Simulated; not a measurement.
```xyz
8
Lattice="3.2172 0.0000 0.0000 -1.6086 2.7861 0.0000 0.0000 0.0000 10.4952" Properties=species:S:1:pos:R:3 pbc="T T T"
Ga     0.0000     0.0000    -0.0007
N      0.0000     0.0000     1.9709
Ga     0.0000     3.7148     2.6201
N      0.0000     3.7148     4.5930
Ga     0.0000     1.8574     5.2470
N      0.0000     1.8574     7.2185
Ga     0.0000     3.7148     7.8677
N      0.0000     3.7148     9.8406
```

Methods: PBE (plane waves to 420 eV, PAW); HSE06 (plane waves to 420 eV, PAW). Geometries and values that name no level are of the first. Spin–orbit coupling is left out; PBE gaps are too small against experiment. Its k-point mesh 9×9×3, Fermi–Dirac width 0.01 eV. HSE06 ran on meshes of its own (6×6×2); its edges and gaps are taken over the mesh and over extra points off it, mostly where PBE has its edges.

### Question
Which polytype is this, and how does it compare with the cubic form?

### Answer
GaN 4H (hchc), stacking ACBC, hexagonality 50 %, space group P6_3mc (a stacking that need not occur in nature); -2.9 meV/atom against 3C, layer spacing over a = 0.8156 (ideal 0.8165), PBE gap 1.62 eV, HSE06 gap 2.84 eV.
